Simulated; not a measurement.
Band offset of ZnTe/CdTe (001) on ZnTe by the potential line-up, from a (001) superlattice of 6 double layers of ZnTe and 6 of CdTe (both in the zinc blende type), in-plane lattice that of ZnTe; the cell holds Zn6Te12Cd6. Offsets are the edge of CdTe less that of ZnTe.

Levels used, each named beside its values: PBE (plane waves to 420 eV, PAW); HSE06 (plane waves to 420 eV, PAW). Geometries and values that name no level are of the first. Scalar-relativistic, without spin–orbit coupling; with elements this heavy it can move edges by tenths of an eV. Its k-point mesh 6×6×1, Fermi–Dirac width 0.01 eV. HSE06 ran on meshes of its own (5×5×3); its edges and gaps are taken over the mesh and over extra points off it, mostly where PBE has its edges.

```csv
quantity (eV),ZnTe,CdTe
valence edge over the bulk's mean potential (HSE06),0.108,-0.081
conduction edge over the same (HSE06),2.174,1.220
```

In the superlattice the mean electrostatic potential energy in CdTe lies +0.404 eV against that in ZnTe (PBE).

**Question.** Work out the offsets and the type of alignment.

**Answer.** Valence: -0.081 − (0.108) + (+0.404) = +0.21 eV. Conduction: 1.220 − (2.174) + (+0.404) = -0.55 eV. The junction is type I (straddling).
